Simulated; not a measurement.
# Response to strain in Al

Start from Al in the fcc (Cu type) structure (space group Fm-3m, No. 225; a = 4.041 Å; relaxed with 0.1 eV smearing). Axes: x, y, z lie along the cube axes.

Strains are applied to the cell and any free atomic positions relax; under biaxial strain the out-of-plane vector relaxes too.

Level of theory: PBE (PAW; 420 eV plane waves; no spin-orbit coupling).

Candidates:
(a) biaxial strain +0.42 %, plane normal [111], relaxed out of plane
(b) biaxial strain −2.50 %, plane normal [111], relaxed out of plane
(c) biaxial strain +1.67 %, plane normal [111], relaxed out of plane
(d) biaxial strain +0.83 %, plane normal [111], relaxed out of plane

Notes on the quantities. in-plane stress: mean in-plane stress (compression positive).

### Question
Order them by in-plane stress, lowest first.

### Answer
(c) biaxial strain +1.67 %, plane normal [111], relaxed out of plane (-1.7 GPa), (d) biaxial strain +0.83 %, plane normal [111], relaxed out of plane (-0.9 GPa), (a) biaxial strain +0.42 %, plane normal [111], relaxed out of plane (-0.5 GPa), (b) biaxial strain −2.50 %, plane normal [111], relaxed out of plane (+3.7 GPa)

Whether these cells are dynamically stable was not tested.
